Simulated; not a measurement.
Base system: HfO2 (space group P4_2/nmc, No. 137; a = 3.568 Å, c = 5.167 Å).

It is then changed as follows: a negative pressure, −2 GPa.

Levels (PAW, earlier PAW set): PBEsol (420 eV, no spin-orbit coupling); PBEsol+SOC (600 eV, spin-orbit coupling included).

The geometry is relaxed with PBEsol.

| Item | Result |
|---|---|
| PBEsol smallest direct gap | 4.65 eV |
| PBEsol width of the top valence band | 0.99 eV |
| PBEsol band gap | 4.58 eV |

### Question
What does PBEsol+SOC give at this geometry for the smallest direct gap, width of the top valence band and band gap?

### Answer
The smallest direct gap is still 4.65 eV; the width of the top valence band shrinks by 0.047 eV to 0.95 eV; the band gap remains 4.58 eV.

Single points use the geometry relaxed with PBEsol. Their cutoffs differ, which shifts pressures a little. Differences between runs with and without spin-orbit coupling are approximate. Spin-orbit coupling, missing from the scalar runs, can matter with Hf. Load acts through the strain it causes; cell and atoms are relaxed under it. No phonon test of stability was made. This is not the structure that HfO2 has at room temperature and ambient pressure.
